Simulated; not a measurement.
**hypothetical cubic perovskite SrTiSe3 with two functionals**

Take SrTiSe$_{3}$ in the cubic perovskite structure (space group Pm-3m, No. 221; a = 5.028 Å; a hypothetical phase, not in the database extracts checked) as the base.

(Cell as relaxed with PBE.)

Levels (PAW): PBE (420 eV, no spin-orbit coupling); PBEsol (420 eV, spin-orbit coupling left out).

Each level relaxes its own structure.

| quantity | PBE | PBEsol |
|---|---|---|
| volume per atom | 25.42 Å³ | 24.30 Å³ |
| lattice parameter a | 5.028 Å | 4.953 Å |
| band gap | zero | zero |

PBE's volume per atom lies 1.12 Å³ above PBEsol's (4.6 %); PBE's lattice parameter a lies 0.075 Å above PBEsol's (1.5 %); the two agree on the band gap. Neither level is exact; PBEsol is the comparison here, not a measurement.

Stability against distortions was not tested. The final runs are not spin-polarised. Many cubic perovskites are stable only at high temperature; tilts and polar distortions were not tested.
